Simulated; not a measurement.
## Effective masses and thermopower of SiC under load (space group F-43m)

Given:

```xyz
2
Lattice="0.0000 2.1227 2.1227 2.1227 0.0000 2.1227 2.1227 2.1227 0.0000" Properties=species:S:1:pos:R:3 pbc="T T T"
Si     0.0000     0.0000     0.0000
C      1.0614     1.0614     1.0614
```

These are PBE with spin-orbit coupling, rigid bands (plane waves, PAW) values and carry that method's errors. Condition of this run: hydrostatic pressure of 20 GPa (compression positive) (the target of the relaxation). Cell: cell and atoms relaxed with PBEsol, then loaded as said.

```yaml
band_gap: 1.28 eV
electron conductivity mass (300 K, dilute): 0.29 mₑ
effective density of states N_c (300 K): 1.4e19 cm⁻³
density_of_states_mass_electrons: 0.67 mₑ
Seebeck coefficient, n-type 1e19 cm⁻³, 300 K: -247 μV/K
best n-type power factor at 300 K for τ = 10 fs (best axis; densities from 1e16 to 1e21 cm⁻³ tried, whether or not they can be reached): 7.6 μW/(cm·K²) at 3e19 cm⁻³
```

Rigid bands; masses and Seebeck coefficients take one relaxation time τ for all states and one kind of carrier; polarons and phonon drag are left out. Geometry: cell and atoms relaxed with PBEsol.
